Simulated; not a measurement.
Starting geometry of a relaxation of a model of amorphous Si73 on silicon (001), as a machine-learned potential (CHGNet) left it. It is a model cell: composition and starting density were chosen by hand.

```
Si
1.0
   10.93973     0.00000     0.00000
    0.00000    10.93973     0.00000
    0.00000     0.00000    28.00425
Si
153
Direct
  0.13331   0.36662   0.00444
  0.39838   0.12271   0.00992
  0.10382   0.86337   0.00460
  0.38322   0.62652   0.00553
  0.63303   0.37242   0.01068
  0.87825   0.13608   0.01499
  0.63328   0.87440   0.01251
  0.87520   0.61341   0.01472
  0.00040   0.99742   0.05823
  0.25858   0.24477   0.05504
  0.01085   0.49229   0.05888
  0.25055   0.74834   0.05362
  0.50510   0.99347   0.06171
  0.75427   0.25600   0.06398
  0.50197   0.49875   0.05757
  0.75357   0.74735   0.06141
  0.13016   0.12208   0.10604
  0.37677   0.37281   0.10657
  0.13114   0.62359   0.10656
  0.37286   0.87090   0.10725
  0.62764   0.12405   0.11024
  0.88270   0.37686   0.11053
  0.62529   0.62288   0.10860
  0.87773   0.87419   0.10913
  0.00517   0.24686   0.15755
  0.25102   0.99780   0.15664
  0.00341   0.74744   0.15713
  0.25311   0.49820   0.15646
  0.50072   0.24967   0.15753
  0.75236   0.99916   0.15840
  0.49977   0.74841   0.15714
  0.75165   0.49990   0.15820
  0.12801   0.37325   0.20611
  0.37522   0.12403   0.20617
  0.12677   0.87304   0.20641
  0.37661   0.62326   0.20630
  0.62578   0.37518   0.20692
  0.87733   0.12474   0.20692
  0.62519   0.87390   0.20642
  0.87680   0.62410   0.20675
  0.00104   0.99831   0.25555
  0.25163   0.24955   0.25584
  0.00157   0.49652   0.25537
  0.25192   0.74715   0.25558
  0.50012   0.99953   0.25531
  0.75137   0.25108   0.25587
  0.50114   0.50005   0.25635
  0.74983   0.74824   0.25549
  0.12554   0.12461   0.30442
  0.37571   0.37606   0.30553
  0.12872   0.61807   0.30421
  0.37764   0.87276   0.30476
  0.62365   0.12761   0.30390
  0.87521   0.37558   0.30610
  0.62675   0.62420   0.30612
  0.87395   0.87267   0.30370
  0.00011   0.24827   0.35461
  0.25125   0.99889   0.35209
  0.99790   0.73792   0.35066
  0.25096   0.49759   0.35661
  0.50364   0.25482   0.35433
  0.74637   0.00083   0.35164
  0.50328   0.74943   0.35559
  0.75155   0.50186   0.35695
  0.12084   0.36977   0.40677
  0.37815   0.12829   0.40100
  0.12185   0.86465   0.39641
  0.37769   0.62681   0.40558
  0.62677   0.37826   0.40664
  0.87220   0.12106   0.40105
  0.62940   0.87754   0.40369
  0.88031   0.62238   0.40637
  0.98115   0.97088   0.44226
  0.25408   0.24702   0.45271
  0.99279   0.48314   0.45970
  0.23686   0.74480   0.45035
  0.49427   0.99915   0.45119
  0.74453   0.23637   0.45320
  0.50495   0.50950   0.45745
  0.80851   0.80401   0.44507
  0.72906   0.83381   0.76814
  0.75690   0.49723   0.96253
  0.54485   0.74828   0.65548
  0.14323   0.64802   0.76087
  0.03196   0.23651   0.69267
  0.47961   0.89682   0.89710
  0.35612   0.19242   0.87336
  0.97647   0.72816   0.95871
  0.43853   0.67026   0.57652
  0.71239   0.34219   0.84604
  0.08705   0.07873   0.56263
  0.81663   0.39422   0.77629
  0.02959   0.47741   0.86529
  0.78740   0.04671   0.75609
  0.20083   0.72388   0.68620
  0.88472   0.75968   0.81750
  0.12253   0.61842   0.91471
  0.98094   0.72089   0.55147
  0.54950   0.11635   0.88955
  0.14156   0.42630   0.69846
  0.88597   0.15079   0.56450
  0.46855   0.59764   0.78958
  0.63620   0.94370   0.63002
  0.32587   0.85545   0.56953
  0.61623   0.11370   0.50283
  0.36871   0.39989   0.89183
  0.70403   0.10061   0.68168
  0.85651   0.21927   0.64342
  0.14492   0.05443   0.69805
  0.57367   0.19455   0.96906
  0.05707   0.87467   0.66646
  0.72833   0.03820   0.97144
  0.77982   0.77931   0.52639
  0.52069   0.75341   0.95872
  0.20067   0.78538   0.87318
  0.10608   0.87332   0.58515
  0.98311   0.57179   0.70646
  0.37969   0.84446   0.69433
  0.38619   0.93607   0.77047
  0.34086   0.04385   0.93488
  0.09292   0.17222   0.82298
  0.62483   0.66511   0.72964
  0.93404   0.21270   0.76633
  0.70991   0.10733   0.83433
  0.85512   0.33916   0.51213
  0.42301   0.97530   0.62925
  0.26249   0.49697   0.95653
  0.27243   0.47478   0.76609
  0.73373   0.98747   0.55568
  0.69524   0.43412   0.55775
  0.82223   0.00093   0.89652
  0.39309   0.77874   0.83068
  0.77107   0.51205   0.70757
  0.55056   0.49413   0.85750
  0.08739   0.82539   0.80501
  0.53762   0.28517   0.54421
  0.73782   0.39685   0.63828
  0.15954   0.07008   0.48543
  0.12250   0.61382   0.50399
  0.57402   0.93644   0.81493
  0.86842   0.37835   0.90750
  0.98916   0.24674   0.95640
  0.02004   0.09198   0.89853
  0.19788   0.36615   0.83401
  0.61034   0.61953   0.52786
  0.37720   0.37857   0.50211
  0.15825   0.94548   0.92894
  0.18358   0.00925   0.77901
  0.31965   0.91640   0.48991
  0.65355   0.63552   0.91241
  0.82582   0.78305   0.89717
  0.28184   0.52415   0.55278
  0.94664   0.56134   0.79562
```

These are PBE, scalar-relativistic without spin-orbit coupling (plane waves to 420 eV, PAW) values and carry that method's errors. Sampling: the zone centre alone; Fermi-Dirac width 0.05 eV; no spin polarisation. The cell may change along c alone.

Bonds are counted up to Si-Si 2.72 Å.

Q: What does the relaxation do?

A: The energy falls by 34 meV/atom in 19 steps, and the largest force component goes from 0.78 to 0.029 eV/Å. The calculation finished and met its thresholds. The volume changes by -3.7 %, to 3229.0 Å³ (the energy change holds a step of up to some meV/atom where a fresh plane-wave basis is taken at the new cell). Stress components of up to 0.8 GPa stay. Mean coordination at one set of cut-offs (metal atoms count anions alone where O, N, F or Cl are present; crystal and film together): Si 3.96 to 4.00. A later run seeded with moments lost them.

Q: How do the atoms move (Å, apart from the cell's own change and a common shift)?

A: 
| atom | dx | dy | dz |
|---|---|---|---|
| Si99 | -0.31 | 1.50 | -0.08 |
| Si109 | 0.47 | 0.54 | -0.87 |
| Si100 | 0.37 | 0.64 | -0.85 |
| Si87 | 0.11 | -0.29 | -0.92 |
| Si111 | -0.65 | -0.69 | 0.13 |
| Si98 | 0.01 | 0.55 | -0.59 |
| Si152 | -0.16 | -0.08 | 0.76 |
| Si85 | 0.43 | 0.50 | -0.31 |
| Si117 | -0.02 | 0.27 | -0.67 |
| Si126 | -0.50 | 0.40 | 0.22 |
| Si103 | -0.43 | 0.51 | 0.08 |
| Si91 | 0.04 | -0.13 | 0.60 |
| Si148 | -0.03 | 0.11 | -0.58 |
| Si107 | -0.03 | 0.55 | -0.10 |
| Si120 | 0.11 | 0.05 | -0.51 |
| Si137 | -0.28 | -0.37 | 0.25 |
| Si73 | -0.01 | -0.25 | 0.45 |
| Si135 | -0.08 | 0.08 | -0.49 |
| Si146 | -0.25 | -0.04 | 0.44 |
| Si138 | -0.05 | -0.15 | 0.43 |
| Si123 | 0.28 | 0.16 | -0.30 |
| Si115 | -0.25 | -0.04 | -0.31 |
| Si89 | -0.04 | 0.02 | 0.38 |
| Si139 | -0.04 | -0.08 | 0.37 |
| Si128 | 0.08 | 0.10 | -0.35 |
| Si94 | 0.09 | 0.31 | -0.17 |
| Si116 | -0.17 | -0.20 | 0.25 |
| Si104 | -0.13 | -0.01 | 0.32 |
| Si108 | 0.29 | 0.17 | -0.05 |
| Si144 | 0.21 | -0.10 | -0.24 |
| Si74 | -0.11 | -0.11 | 0.29 |
| Si84 | -0.22 | -0.15 | -0.19 |
| Si113 | -0.21 | -0.01 | 0.24 |
| Si79 | -0.01 | -0.13 | 0.28 |
| Si140 | -0.01 | 0.29 | 0.10 |
| Si76 | -0.01 | -0.19 | 0.23 |
| Si70 | 0.07 | -0.18 | 0.23 |
| Si2 | -0.01 | -0.04 | -0.29 |
| Si145 | -0.09 | -0.09 | 0.26 |
| Si81 | -0.08 | 0.28 | -0.02 |
| Si75 | 0.02 | -0.12 | 0.26 |
| Si86 | -0.06 | -0.17 | -0.20 |
| Si67 | 0.00 | -0.12 | 0.25 |
| Si132 | -0.24 | -0.11 | -0.08 |
| Si149 | -0.07 | -0.14 | 0.22 |
| Si83 | 0.00 | 0.26 | 0.05 |
| Si72 | 0.03 | -0.07 | 0.25 |
| Si136 | 0.00 | -0.01 | -0.25 |
| Si68 | 0.00 | -0.15 | 0.19 |
| Si147 | 0.10 | -0.02 | -0.22 |
| Si102 | -0.04 | 0.06 | -0.23 |
| Si130 | -0.05 | -0.18 | 0.14 |
| Si80 | -0.14 | -0.07 | 0.16 |
| Si77 | -0.13 | -0.14 | 0.11 |
| Si121 | 0.10 | -0.04 | -0.19 |
| Si58 | -0.03 | -0.08 | 0.20 |
| Si122 | 0.09 | 0.17 | -0.08 |
| Si95 | 0.01 | 0.02 | -0.21 |
| Si66 | -0.07 | -0.03 | 0.19 |
| Si124 | 0.07 | 0.12 | -0.15 |
| Si96 | 0.00 | 0.10 | -0.17 |
| Si134 | 0.01 | 0.14 | -0.14 |
| Si60 | -0.02 | -0.11 | 0.16 |
| Si65 | -0.02 | -0.10 | 0.17 |
| Si57 | 0.00 | -0.13 | 0.15 |
| Si59 | 0.00 | -0.08 | 0.17 |
| Si56 | -0.02 | -0.11 | 0.15 |
| Si64 | 0.01 | -0.06 | 0.17 |
| Si69 | -0.05 | -0.07 | 0.15 |
| Si62 | 0.00 | -0.08 | 0.15 |
| Si93 | 0.13 | -0.10 | -0.06 |
| Si3 | 0.09 | 0.04 | -0.14 |
| Si150 | 0.13 | 0.04 | -0.10 |
| Si63 | -0.04 | -0.13 | 0.11 |
| Si71 | -0.09 | -0.10 | 0.10 |
| Si54 | 0.02 | -0.08 | 0.14 |
| Si129 | -0.07 | 0.06 | 0.13 |
| Si119 | -0.06 | 0.06 | 0.13 |
| Si110 | 0.02 | 0.15 | -0.03 |
| Si112 | -0.07 | 0.10 | -0.10 |
| Si61 | -0.02 | -0.08 | 0.13 |
| Si131 | -0.03 | 0.08 | -0.13 |
| Si143 | 0.04 | -0.06 | -0.14 |
| Si92 | 0.11 | 0.02 | -0.10 |
| Si106 | 0.02 | 0.10 | -0.11 |
| Si49 | -0.01 | -0.10 | 0.11 |
| Si41 | -0.02 | -0.11 | 0.10 |
| Si50 | -0.02 | -0.09 | 0.11 |
| Si10 | 0.03 | -0.05 | -0.13 |
| Si118 | -0.07 | 0.12 | 0.04 |
| Si52 | 0.00 | -0.05 | 0.13 |
| Si13 | -0.03 | -0.02 | -0.13 |
| Si51 | 0.02 | -0.07 | 0.12 |
| Si5 | 0.12 | 0.06 | 0.01 |
| Si55 | 0.01 | -0.09 | 0.10 |
| Si125 | 0.04 | -0.10 | 0.07 |
| Si101 | 0.10 | -0.08 | 0.01 |
| Si43 | 0.02 | -0.08 | 0.10 |
| Si53 | 0.04 | -0.05 | 0.11 |
| Si82 | 0.09 | 0.01 | -0.08 |
| Si42 | 0.01 | -0.09 | 0.09 |
| Si47 | 0.01 | -0.09 | 0.08 |
| Si151 | 0.06 | 0.07 | -0.08 |
| Si142 | 0.05 | -0.08 | -0.06 |
| Si141 | 0.08 | -0.06 | -0.06 |
| Si133 | 0.03 | 0.04 | -0.10 |
| Si7 | 0.06 | 0.01 | -0.09 |
| Si45 | 0.02 | -0.05 | 0.09 |
| Si44 | 0.02 | -0.06 | 0.09 |
| Si114 | 0.07 | -0.02 | -0.09 |
| Si105 | -0.04 | -0.10 | -0.02 |
| Si1 | 0.02 | -0.01 | -0.10 |
| Si25 | 0.06 | -0.08 | 0.01 |
| Si90 | 0.05 | -0.09 | -0.01 |
| Si40 | 0.04 | -0.04 | 0.08 |
| Si48 | -0.01 | -0.06 | 0.07 |
| Si78 | -0.01 | -0.08 | 0.04 |
| Si33 | 0.03 | -0.07 | 0.05 |
| Si17 | 0.06 | -0.04 | -0.05 |
| Si21 | 0.00 | -0.04 | -0.08 |
| Si9 | 0.05 | -0.04 | -0.06 |
| Si46 | 0.03 | -0.05 | 0.07 |
| Si18 | 0.03 | -0.05 | -0.06 |
| Si35 | 0.02 | -0.06 | 0.06 |
| Si36 | 0.03 | -0.06 | 0.05 |
| Si38 | 0.03 | -0.07 | 0.04 |
| Si22 | 0.06 | -0.03 | 0.05 |
| Si4 | 0.06 | 0.03 | -0.05 |
| Si27 | 0.04 | -0.07 | 0.01 |
| Si11 | 0.03 | -0.06 | -0.04 |
| Si97 | -0.01 | 0.00 | -0.08 |
| Si88 | 0.03 | 0.04 | -0.06 |
| Si24 | 0.07 | -0.03 | 0.00 |
| Si34 | 0.03 | -0.05 | 0.05 |
| Si153 | 0.00 | 0.04 | 0.06 |
| Si127 | 0.03 | 0.05 | -0.04 |
| Si14 | 0.07 | -0.01 | 0.01 |
| Si19 | 0.04 | -0.04 | -0.04 |
| Si12 | 0.00 | 0.01 | -0.07 |
| Si28 | 0.03 | -0.06 | 0.00 |
| Si37 | 0.02 | -0.05 | 0.02 |
| Si6 | 0.02 | -0.04 | -0.03 |
| Si15 | 0.05 | 0.02 | -0.03 |
| Si32 | 0.04 | -0.02 | 0.03 |
| Si39 | 0.01 | -0.05 | 0.03 |
| Si16 | 0.05 | 0.00 | -0.03 |
| Si29 | 0.02 | -0.05 | -0.01 |
| Si26 | 0.02 | -0.04 | 0.02 |
| Si8 | 0.04 | 0.00 | -0.03 |
| Si23 | 0.05 | 0.00 | 0.00 |
| Si30 | 0.01 | -0.04 | -0.01 |
| Si20 | 0.01 | -0.02 | -0.04 |
| Si31 | 0.00 | -0.04 | 0.00 |
